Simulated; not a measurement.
Step 2 of the relaxation of Li vacancy + Li vacancy + Er on the Li site in ferroelectric LiNbO3, charge 0: positions (Å) and forces (eV/Å). Method: PBE, PAW (plane waves to 420 eV). 2×2×2 Γ-centred k-points, spin-polarised from a moment of 3 μB. The relaxation began from host sites, with small random moves.

```
118
Lattice="-5.1906 8.9903 0.0000 10.3811 0.0000 0.0000 0.0000 0.0000 -14.0147" Properties=species:S:1:pos:R:3:forces:R:3 pbc="T T T"
Li    -0.0014     0.0012    -3.0606   -0.0098   -0.0171   -0.0388
Li     0.0064     0.0364   -10.0943   -0.1193   -0.0372    0.0348
Li     2.5949     1.5051    -5.3829    0.0140   -0.0258   -0.0682
Li     2.6003     1.4617   -12.4455   -0.0249    0.0689    0.0844
Li     0.0056     2.9979    -0.7205   -0.0594   -0.0061   -0.0616
Li     0.0021     3.0111    -7.7284    0.0593   -0.0073   -0.0551
Nb    -0.0433     0.0115    -6.9475   -0.3011   -0.0839   -0.1827
Nb     0.0051    -0.0142   -14.0345    0.0099   -0.3148    0.0041
Nb     2.5958     1.5069    -2.3299    0.0170    0.0716   -0.0455
Nb     2.5927     1.3694    -9.3152    0.3749    0.0752   -0.0204
Nb     0.0121     3.0006    -4.6518   -0.0297   -0.1188   -0.0904
Nb    -0.0885     2.9563   -11.7271   -0.0035    0.2946    0.1326
O      1.9568     0.0443    -3.7837   -0.0453    0.0610    0.0794
O      3.2453     0.0158   -10.8103    0.0129    0.1097    0.2417
O      1.5474     0.1232    -8.4234    0.5342    0.2069   -0.2556
O      3.5966     0.1751    -1.4660    0.1178   -0.0558    0.0626
O      0.9401     1.2894    -1.4554   -0.0169    0.0562    0.0253
O      4.2494     1.2581    -8.4435   -0.4104    0.1052   -0.1305
O     -0.6565     1.5145   -13.1506   -0.0362    0.2291    0.1270
O      0.6511     1.5576    -6.1161    0.0621   -0.0413   -0.0002
O      1.0181     1.7277   -10.8146    0.1281   -0.3959    0.2298
O      4.1772     1.6722    -3.7788    0.0192    0.0235   -0.0294
O      1.6687     2.7851    -3.7845    0.0281    0.0519    0.0462
O      3.5936     2.6583   -10.8417   -0.2359   -0.0342    0.1338
O      2.0219     3.0084    -8.5328   -0.0163   -0.2051   -0.0287
O      3.2462     3.0439    -1.4441    0.0076   -0.1044   -0.0239
O     -1.5770     3.1545    -6.0973    0.0103   -0.1024    0.0981
O      1.6077     3.1790   -13.0765    0.0867    0.2225   -0.1256
O     -0.9690     4.1998   -13.1603   -0.0809   -0.1050   -0.1678
O      0.9356     4.2790    -6.1209    0.3390    0.1144   -0.1629
Li     5.1907    -0.0005    -3.0677    0.0190    0.0016   -0.0145
Li     5.2242     0.0359   -10.0674    0.0574   -0.0108    0.1211
Li     7.7851     1.5093    -5.3644    0.0058   -0.0165    0.0346
Li     7.7840     1.4956   -12.4206    0.0437   -0.0097    0.0312
Li     5.1896     2.9976    -0.7407    0.0174   -0.0200   -0.0621
Li     5.2019     2.9902    -7.7123   -0.0429   -0.0219   -0.0468
Nb     5.2311     0.0038    -6.9420    0.2088   -0.2712   -0.3618
Nb     5.1818    -0.0088   -14.0260   -0.3971   -0.0805   -0.2680
Nb     7.7875     1.4941    -2.3290   -0.0665   -0.0956   -0.0657
Nb     7.7822     1.4871    -9.3015    0.1470   -0.1548   -0.0129
Nb     5.1868     3.0020    -4.6503    0.0194   -0.0566   -0.0886
Nb     5.2610     2.9430   -11.7408    0.4897    0.1664    0.0555
O      7.1406     0.0418    -3.7750   -0.0068    0.1110    0.1458
O      8.4532     0.1078   -10.8271   -0.0932   -0.1709   -0.0065
O      6.6951     0.2406    -8.4853   -0.0260    0.0301    0.2148
O      8.7942     0.1605    -1.4562   -0.0029   -0.0011   -0.0145
O      6.1295     1.2854    -1.4621   -0.0385    0.0595    0.0307
O      9.4589     1.2843    -8.4428   -0.1387   -0.0496    0.0690
O      4.5436     1.5460   -13.1498    0.0850   -0.0355   -0.1363
O      5.8499     1.5610    -6.0976    0.0713    0.0325    0.0426
O      6.2242     1.6485   -10.7958   -0.0340    0.0303   -0.2012
O      9.3770     1.6791    -3.7795    0.0025   -0.0107    0.0589
O      6.8387     2.7943    -3.7763    0.0471   -0.0060    0.0068
O      8.6894     2.7773   -10.7979   -0.1600    0.0837   -0.0325
O      7.1529     3.0522    -8.4474   -0.0779    0.0334    0.0561
O      8.4361     3.0298    -1.4605   -0.0202    0.1077    0.0043
O      3.6185     3.1655    -6.1345   -0.1758    0.1835   -0.1568
O      6.7861     3.1597   -13.1538   -0.2728   -0.1749    0.1712
O      4.2348     4.2775   -13.0860   -0.0538   -0.0038   -0.0199
O      6.1237     4.2859    -6.1144   -0.0671    0.0393    0.0471
Li    -2.6014     4.4963    -3.0536    0.0138   -0.0077   -0.0213
Li    -2.6384     4.4907   -10.0755    0.0981   -0.1974    0.0913
Li     0.0011     5.9722    -5.3767   -0.0123    0.0705    0.0116
Li    -2.5978     7.4937    -0.7408    0.0131    0.0261    0.0030
Li    -2.6028     7.4945    -7.6760    0.0116    0.0422    0.1562
Nb    -2.5866     4.4701    -6.9566    0.1792   -0.0133   -0.3354
Nb    -2.5755     4.5035   -14.0274    0.2766   -0.0034   -0.2842
Nb     0.0031     5.9905    -2.3167    0.0935    0.0035   -0.3279
Nb    -0.1272     6.0533    -9.3267    0.4627   -0.7385   -0.3215
Nb    -2.5887     7.4984    -4.6537    0.0443    0.0421   -0.2045
Nb    -2.5676     7.4675   -11.7080    0.1903   -0.1216   -0.2106
O     -0.6428     4.5339    -3.7764    0.0472    0.0737    0.0243
O      0.5333     4.4929   -10.7706   -0.6083    0.0159   -0.2519
O     -1.0232     4.6477    -8.4416   -0.1139    0.1730    0.1686
O      1.0173     4.6581    -1.4512   -0.0050   -0.0039    0.1178
O     -1.6609     5.7865    -1.4645   -0.0952   -0.0831    0.1543
O      1.5885     5.5988    -8.5620   -0.1338    0.1597    0.3066
O     -3.2319     6.0283   -13.1435   -0.0725    0.0992    0.1645
O     -1.9509     6.0197    -6.1054    0.0249    0.1069    0.1141
O     -1.6844     6.1534   -10.7124    0.2726   -0.0167    0.1660
O      1.5909     6.1703    -3.7757   -0.1805   -0.1910    0.2571
O     -0.9392     7.2801    -3.7780    0.0001   -0.0445    0.0965
O      1.0238     7.2446   -10.7014    0.1574    0.1843   -0.1848
O     -0.6739     7.5517    -8.4016   -0.1172    0.0156    0.0560
O      0.6444     7.5347    -1.4651    0.0212    0.1061    0.2217
O     -4.1825     7.6772    -6.1057    0.0483   -0.0939    0.1043
O     -1.0749     7.7362   -13.1498    0.0175    0.0507   -0.0263
O     -3.5524     8.7618   -13.1345   -0.0558    0.1571   -0.0056
O     -1.6420     8.7903    -6.1132   -0.1890   -0.0320    0.1554
Li     2.5959     4.5069    -3.0541    0.0124    0.0106   -0.0175
Er     2.5844     4.5158   -10.2865    0.2156   -0.2469    0.4194
Li     5.2139     6.0070    -5.3611   -0.0071    0.0153    0.0024
Li     5.2273     5.9923   -12.4501   -0.1262    0.0387    0.0762
Li     2.5849     7.4908    -0.7101    0.0673   -0.0283   -0.0650
Nb     2.6173     4.5457    -6.9579   -0.2529    0.1275   -0.2263
Nb     2.5921     4.5000   -14.0180   -0.1173    0.1782    0.1589
Nb     5.1905     5.9935    -2.3334   -0.0694   -0.0212   -0.0715
Nb     5.3105     6.0736    -9.3061   -0.4415    0.1541   -0.4767
Nb     2.5940     7.4963    -4.6572   -0.0301    0.1350   -0.2218
Nb     2.5888     7.5679   -11.7095   -0.9684    0.7367   -0.0552
O      4.5415     4.5364    -3.7790    0.0116    0.0532    0.0517
O      5.7699     4.5045   -10.7938    0.0713    0.0187    0.0163
O      4.1406     4.7173    -8.5152    0.2076    0.1826   -0.1024
O      6.1942     4.6625    -1.4556    0.0421   -0.0467    0.0354
O      3.5439     5.7777    -1.4483   -0.0156    0.0147   -0.0185
O      6.9054     5.7760    -8.4204   -0.1052    0.1751   -0.0798
O      2.0776     6.0503   -13.1099   -0.0055   -0.2237   -0.0386
O      3.2701     6.0021    -6.0304   -0.0257   -0.1628   -0.1835
O      3.6806     6.2967   -10.8594    0.5717   -0.4998    0.5419
O      6.7882     6.1654    -3.7776   -0.0876   -0.0295    0.0074
O      4.2525     7.2748    -3.7752    0.0737    0.0034    0.1316
O      6.1400     7.3045   -10.8188   -0.0789   -0.2535    0.2292
O      4.6538     7.5497    -8.4698    0.0168    0.1144    0.1955
O      5.8433     7.5293    -1.4548    0.0224    0.0863    0.0454
O      0.9610     7.6633    -6.0309    0.1078   -0.0340    0.0170
O      4.1886     7.6691   -13.1278    0.1707    0.2557   -0.2776
O      1.6464     8.8162   -13.1581    0.3895   -0.2617    0.3546
O      3.5517     8.8249    -6.0188   -0.0102    0.0047   -0.0541
```

The cell's energy here lies 0.40 eV above the relaxed end, reached after 12 steps.
